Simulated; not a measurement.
Data:

```xyz
14
Lattice="3.4158 0.0000 0.0000 0.0000 3.4158 0.0000 0.0000 0.0000 29.4921" Properties=species:S:1:pos:R:3 pbc="T T T"
O      0.8540    -0.8540     7.5535
Ca     2.5619     0.8540     7.5363
O      2.5619    -2.5619     9.9037
Ca     4.2698    -0.8540     9.9129
O      4.2698    -4.2698    12.3336
Ca     5.9777    -2.5619    12.3305
O      5.9777    -5.9777    14.7460
Ca     7.6856    -4.2698    14.7460
O      7.6856    -7.6856    17.1585
Ca     9.3935    -5.9777    17.1616
O      9.3935    -9.3935    19.5884
Ca    11.1014    -7.6856    19.5792
O     11.1014   -11.1014    21.9386
Ca    12.8093    -9.3935    21.9558
```

No spin polarisation.

Calculations: Kohn–Sham DFT with the PBE functional, run with PAW and 420 eV plane waves, no spin-orbit coupling. Γ-centred 10×10×1 mesh, Fermi–Dirac width 0.05 eV. The cell is a slab with vacuum along z.

Problem. Predict the gap character, valence-band top at Γ, band gap and layer's space group.

Solution. The gap character is direct at Γ, the valence-band top at Γ (three highest levels, from the VBM) is 0.00, 0.00, -0.01 eV and the band gap is 2.97 eV. The layer's space group (with vacuum) comes out as P4/mmm (No. 123).

No phonon test of stability was made. The cell was made from CaO in the rock salt structure (space group Fm-3m, No. 225) by this change: a free-standing slab of 7 layers (14 atoms, 2 a layer) is cut normal to the z axis, with 15 Å of vacuum and the in-plane cell held at bulk.
